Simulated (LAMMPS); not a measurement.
Impacts of C atoms on a fresh (001) slab of Si (diamond structure) at 300 K, 65° from the normal (azimuth 22°), up to 40 at each energy; slab depth and time followed grow with the energy.

Computed with classical MD, pair style tersoff/zbl, file SiC.tersoff.zbl; code LAMMPS.

```csv
energy (eV),vacant sites below 4 Å (per ion)
50,0.0750
200,1.45
300,3.25
```

Task: Fit a power law, ln y = a + b ln x, to these rows (x is the first column, y the second) and predict the run at x = 100.

Result: Least squares gives a = -10.846 and b = 2.112. At x = 100 the fit predicts 0.326 per ion. The run itself gave 0.45 ± 0.09, so the fit is 27 % low. That miss is within the counting noise: the 50 eV row is 0.075 ± 0.04, only three vacant sites in 40 impacts, and the fit leans on it heavily.

Caution: depths under zero lie above the old surface, the extra atoms can include the ion, and sites are counted after a short relaxation.

Caution: no electronic stopping, which lengthens ranges.

Caution: the (001) face starts bulk-cut, without dimer rows.

Caution (2 of the 4 runs): some ions came near the held bottom, so the tail is cut.
